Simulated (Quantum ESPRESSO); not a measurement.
# σxx against uniaxial strain in bcc Mo (space group 229): C11 (Quantum ESPRESSO, PBEsol)

```yaml
crystal:
  lattice:
    - [-1.54067, 1.56413, 1.56413]
    - [1.54067, -1.56413, 1.56413]
    - [1.54067, 1.56413, -1.56413]
  atoms:
    - { symbol: Mo, position: [0.00000, 0.00000, 0.00000] }
```

Computed with PBEsol, GBRV 1.5 ultrasoft (PBESOL) pseudopotentials (plane waves; Quantum ESPRESSO 7.5). Settings: ecutwfc = 52 Ry; ecutrho = 416 Ry; occupations = smearing; smearing = fermi-dirac; degauss = 0.0036749 Ry; potentials = {Mo: mo_pbesol_v1.uspp.F.UPF}; K_POINTS = automatic 38 38 38 0 0 0; conv_thr = 1e-10 Ry; mixing_beta = 0.7. The cell above is the first row's. The rows stretch one cube axis (x) by the strain ε and hold the other two. Stress is positive in tension. In all rows the k mesh is held.

```csv
ε (%),σxx (GPa)
-1.5,-7.67
-1.0,-4.97
-0.5,-2.34
0.0,0.20
0.5,2.66
1.0,5.05
1.5,7.35
2.0,?
```

The 7 complete rows are fitted with a parabola, σxx against ε. Least squares gives σxx = 0.200 + 5.0071·ε - 0.1600·ε². Residuals (row less fit): 0.001, -0.003, 0.004, 0.000, -0.004, 0.003, -0.001; standard error 0.003 (degrees of freedom: 4). The slope at ε = 0, 5.0071 GPa per cent, gives C11 ≈ 100 × 5.0071 = 501 GPa, for the static lattice.

### Question
Predict the withheld σxx at ε = 2.0 from the fit, and compare with the calculation.

### Answer
σxx = 0.200 + 5.0071 × 2.0 - 0.1600 × 2.0² = 9.574 GPa. The calculation gives 9.58 GPa, 0.006 GPa above the prediction (under 0.05 % of the range of σxx in the table). The row lies outside the fitted rows, so this is an extrapolation. From the scatter of the fitted rows alone, a prediction at this place has a standard error of 0.006 GPa, so the miss is 1.0 times that.

Carrying the step between the two nearest rows on in a straight line would have given 9.65, off by 0.07; series whose last step already gives the withheld value aren't shown. The reference cell has the volume at which an earlier scan in this program and functional put its minimum by a fit. The unstrained cell stands at a pressure of -0.20 GPa, and the constants belong to that pressure. Spin polarisation is off. Without a gap such slopes are sensitive to mesh and smearing. Cutoffs and mesh are single choices, not tested for convergence of this quantity. Series with a scatter that would blur these digits, or in which a gap closes, are not shown. Strain series were run only where this level's volume lies within 10 % of a first guess from the measured size.
